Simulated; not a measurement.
Cubic perovskite BaHfO₃ was calculated with PBEsol+SOC (plane waves, PAW).

Run with plane-wave cutoff 520 eV, 8×8×8 k mesh, Fermi–Dirac smearing 0.01 eV, PAW data made under PBE.

The volume scan:

| V (Å³/atom) | E − E_lowest (meV/atom) |
|---|---|
| 13.499 | 30.59 |
| 13.786 | 13.10 |
| 14.073 | 3.16 |
| 14.360 | 0.00 |
| 14.648 | 2.93 |
| 14.935 | 11.32 |
| 15.222 | 24.61 |

What bulk modulus B0 and pressure derivative B′ does a third-order Birch–Murnaghan fit give?

V0 = 14.361 Å³/atom, B0 = 170 GPa, B′ = 4.4 (fit to the energies at full precision).

Measured, for comparison: equilibrium volume per atom 14.51 Å³/atom (room temperature, not corrected to a static lattice; as tabulated in Zhao et al. (2008), arXiv:0809.3506). Computed less measured: equilibrium volume per atom -1.0 %. A static lattice is as a rule a little smaller and stiffer than an uncorrected measurement, which can account for part of this in the equilibrium volume per atom.

Note: the relaxation could not lower the start's symmetry, so the cell can be a saddle point above a distorted one.

Computed values are for the static lattice.

Computing time: around 9 core-minutes (rough).
